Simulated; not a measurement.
**The (110) surface of fcc Pd in its 1x1 cell, outermost plane spacing 1.39 Å in the ideal cut**

These are PBE (plane waves to 420 eV, PAW) values and carry that method's errors.

Set-up: 8 atoms, 9.8 Å thick at the start (thin: gaps and levels are the slab's own); mesh 13x10x1; 0.1 eV smearing; dipole correction on; all atoms relaxed; symmetry of the start imposed; no spin, no spin-orbit, no U.

```
Property                                                     Value
-----------------------------------  -----------------------------
surface energy (mean of both faces)                      1.60 J/m²
surface energy before relaxation                         1.64 J/m²
work function of the top face                              4.75 eV
energy released by relaxation                             0.058 eV
cost                                 very roughly 120 core-seconds
```
